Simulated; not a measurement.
A computed series for Rh: response to strain

Start from Rh in the fcc (Cu type) structure (space group Fm-3m, No. 225; a = 3.782 Å; relaxed with 0.1 eV smearing). Axes: x, y, z lie along the cube axes.

Strains are applied to the cell and any free atomic positions relax; under biaxial strain the out-of-plane vector relaxes too.

Level of theory: PBEsol (plane waves to 420 eV, PAW, no SOC).

Candidates:
(a) biaxial strain −0.83 %, plane normal [111], relaxed out of plane
(b) biaxial strain +1.67 %, plane normal [111], relaxed out of plane
(c) biaxial strain +1.25 %, plane normal [111], relaxed out of plane

Notes on the quantities. energy relative to the base: free energy F.

**Question.** Order them by energy relative to the base, lowest first.

**Answer.** (a) biaxial strain −0.83 %, plane normal [111], relaxed out of plane (+3.9 meV/atom), (c) biaxial strain +1.25 %, plane normal [111], relaxed out of plane (+8.1 meV/atom), (b) biaxial strain +1.67 %, plane normal [111], relaxed out of plane (+14 meV/atom)

Stability against distortions was not tested. All final runs are without spin polarisation. Rh lies near a magnetic instability that expansion can trigger; it was not tested.

The program is a quantum-chemistry and plane-wave code.
